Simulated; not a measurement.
# Response to strain in MoTe2

Take MoTe2 (space group P6_3/mmc, No. 194; a = 3.4340 Å, c = 13.3294 Å; layered, stacked along the Cartesian z axis) as the base. Axes: x lies along a and z along c of the hexagonal cell.

Strains are applied to the cell and any free atomic positions relax; under biaxial strain the out-of-plane vector relaxes too.

Computed with PBEsol-D3(BJ), PAW, 420 eV (spin-orbit coupling left out).

Notes on the quantities. in-plane stress: mean in-plane stress (compression positive).

```csv
change,out-of-plane strain,band gap,in-plane stress
base,–,0.33 eV,–
"biaxial strain −3.00 %, plane normal [001], relaxed out of plane",+1.51 %,0.17 eV,+6.0 GPa
"biaxial strain −2.40 %, plane normal [001], relaxed out of plane",+1.21 %,0.26 eV,+4.7 GPa
"biaxial strain −1.80 %, plane normal [001], relaxed out of plane",+0.90 %,0.35 eV,+3.4 GPa
"biaxial strain −1.20 %, plane normal [001], relaxed out of plane",+0.60 %,0.36 eV,+2.2 GPa
"biaxial strain −0.60 %, plane normal [001], relaxed out of plane",+0.30 %,0.34 eV,+1.1 GPa
```

Spin-orbit coupling, missing from the scalar runs, can matter with Te. No phonon test of stability was made. A zero or small gap of MoTe2 under biaxial strain −3.00 %, plane normal [001], relaxed out of plane and MoTe2 under biaxial strain −2.40 %, plane normal [001], relaxed out of plane can be the functional's error rather than a property of the material.
